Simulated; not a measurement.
Start of a relaxation of hcp Sc (0 0 1) on litharge SnO (0 0 1) (film strained to the substrate, started from cuts of the bulks and a machine-learned relaxation; slabs O12Sn18 and Sc20, which can lie off the formulas), prepared with a machine-learned potential:

```
CELL_PARAMETERS angstrom
      8.64916     0.00000     0.03936
     -1.72983     5.18949    -0.02732
      0.40882     1.91993    25.33415
ATOMIC_POSITIONS crystal
  O  0.31440 0.09496 0.18426
  O  0.64784 0.76452 0.18484
  O  0.98080 0.41933 0.18366
  O  0.31444 0.59491 0.18390
  O  0.64810 0.26361 0.18470
  O  0.98178 0.91892 0.18451
  Sn 0.15395 0.26943 0.13805
  Sn 0.48922 0.95493 0.13890
  Sn 0.82230 0.60458 0.13821
  Sn 0.51815 0.59849 0.04719
  Sn 0.85219 0.05085 0.04473
  Sn 0.19486 0.71839 0.04390
  O  0.28568 0.00461 0.41131
  O  0.61934 0.67331 0.41211
  O  0.95199 0.34930 0.41149
  O  0.28594 0.50370 0.41117
  O  0.61937 0.17326 0.41174
  O  0.95297 0.84889 0.41235
  Sn 0.12508 0.19458 0.36558
  Sn 0.45940 0.85081 0.36579
  Sn 0.79151 0.52925 0.36597
  Sn 0.47438 0.41741 0.23021
  Sn 0.80870 0.07364 0.23042
  Sn 0.14226 0.73897 0.23003
  Sn 0.08159 0.21738 0.55128
  Sn 0.41563 0.66973 0.54882
  Sn 0.73892 0.54983 0.55211
  Sn 0.44456 0.31329 0.45711
  Sn 0.77983 0.99879 0.45796
  Sn 0.11147 0.66364 0.45779
  Sc 0.59053 0.68106 0.64877
  Sc 0.80404 0.24786 0.63819
  Sc 0.19987 0.48951 0.64728
  Sc 0.40118 0.12189 0.60559
  Sc 0.98745 0.84191 0.63838
  Sc 0.37524 0.68453 0.74965
  Sc 0.57310 0.26659 0.74100
  Sc 0.96840 0.47064 0.74675
  Sc 0.18210 0.07555 0.74070
  Sc 0.78464 0.88085 0.74744
  Sc 0.55853 0.58369 0.84635
  Sc 0.75167 0.19267 0.85530
  Sc 0.14913 0.38737 0.84856
  Sc 0.36067 0.00164 0.85500
  Sc 0.96538 0.79758 0.84925
  Sc 0.34325 0.58715 0.94723
  Sc 0.53259 0.14633 0.99042
  Sc 0.94633 0.42630 0.95763
  Sc 0.12973 0.02036 0.95781
  Sc 0.73391 0.77871 0.94872
```

Method: PBE (plane waves to 420 eV, PAW). Spin–orbit coupling is left out; the runs are not spin-polarised. Its k-point mesh 3×5×1, Fermi–Dirac width 0.05 eV.

Held fixed: cell quantities a, b, gamma; free forces relaxed under 0.04 eV/Å.

Problem. What does it relax into, and how much energy is released?

Solution. The energy falls by 0.917 eV, and the end has space group P-1.

```
CELL_PARAMETERS angstrom
      8.64798     0.00152     0.14806
     -1.72844     5.18769    -0.15569
      0.72863     1.39800    25.08319
ATOMIC_POSITIONS crystal
  O  0.31465 0.07598 0.19609
  O  0.64966 0.73412 0.19498
  O  0.98565 0.38725 0.19903
  O  0.31758 0.57639 0.19493
  O  0.65040 0.23430 0.19829
  O  0.98199 0.88672 0.19728
  Sn 0.15197 0.23656 0.15074
  Sn 0.49353 0.91525 0.14969
  Sn 0.82681 0.56897 0.14858
  Sn 0.51945 0.58608 0.04189
  Sn 0.85642 0.00733 0.04989
  Sn 0.16898 0.60115 0.04767
  O  0.28337 0.03392 0.39771
  O  0.61620 0.69183 0.40108
  O  0.95179 0.38150 0.39873
  O  0.28412 0.53410 0.40103
  O  0.61913 0.19224 0.39991
  O  0.94812 0.88097 0.39698
  Sn 0.12660 0.21696 0.35283
  Sn 0.45809 0.86817 0.35422
  Sn 0.78980 0.54307 0.35337
  Sn 0.47569 0.40005 0.24179
  Sn 0.80718 0.05126 0.24317
  Sn 0.14398 0.72515 0.24263
  Sn 0.07736 0.26089 0.54611
  Sn 0.41433 0.68214 0.55412
  Sn 0.76479 0.66707 0.54834
  Sn 0.44024 0.35297 0.44631
  Sn 0.78181 0.03166 0.44527
  Sn 0.10697 0.69925 0.44742
  Sc 0.58760 0.69037 0.65394
  Sc 0.80005 0.26963 0.63170
  Sc 0.19600 0.48908 0.65082
  Sc 0.39440 0.12671 0.62093
  Sc 0.98452 0.86787 0.64007
  Sc 0.36690 0.68034 0.75493
  Sc 0.57197 0.26364 0.73855
  Sc 0.96122 0.47708 0.74557
  Sc 0.18523 0.07594 0.74037
  Sc 0.78874 0.89539 0.74931
  Sc 0.56688 0.58788 0.84108
  Sc 0.74854 0.19228 0.85563
  Sc 0.14504 0.37283 0.84669
  Sc 0.36181 0.00458 0.85745
  Sc 0.97256 0.79114 0.85044
  Sc 0.34617 0.57785 0.94207
  Sc 0.53938 0.14151 0.97508
  Sc 0.94925 0.40035 0.95593
  Sc 0.13373 0.99859 0.96430
  Sc 0.73778 0.77914 0.94518
```
